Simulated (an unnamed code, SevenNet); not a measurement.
For LaC2 (I4/mmm, No. 139), the machine-learned potential SevenNet-0 (trained on PBE and PBE+U data) gives:

equilibrium lattice constant a: 3.952 Å
lattice parameter c: 6.578 Å

### Question
What does r²SCAN-D4 (plane waves, PAW; the unnamed code) give for the same quantities?

### Answer

- lattice constant a: 3.941 Å (falls by 0.3 %)
- lattice parameter c: 6.562 Å (drops by 0.2 %)

Changes are worked out from the printed values.

Unless a cell is named, each level is at its own relaxed cell (SevenNet-0 17.12, r²SCAN-D4 16.98 Å³/atom).

The unnamed code's density-functional and Hartree–Fock values are scalar-relativistic unless marked +SOC, with PAW data made under PBE.
